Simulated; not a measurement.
For SiSe2 (model structure, started from the 3R-MoS2 type, R3m, No. 160, 3 atoms in the cell), PBEsol (PAW) gives:

```
Quantity                      Value
-------------------  --------------
lattice constant a          3.482 Å
lattice parameter c        16.814 Å
formation enthalpy   -0.005 eV/atom
```

Problem. What does PBE-D3(BJ) (plane waves, PAW) give for the same quantities?

Solution. 
- lattice constant a: 3.480 Å (hardly moves)
- lattice parameter c: 16.878 Å (grows by 0.4 %)
- formation enthalpy: 0.009 eV/atom (moves by +0.014 eV/atom)

Changes are worked out from the printed values.

Unless a cell is named, each level is at its own relaxed cell (PBEsol 19.62, PBE-D3(BJ) 19.66 Å³/atom).

The program's density-functional and Hartree–Fock values are scalar-relativistic unless marked +SOC, with PAW data made under PBE.

A model structure was made by putting elements into a prototype or built by hand; it is no filed structure, need not be a known phase, and can be a saddle point held by its symmetry.
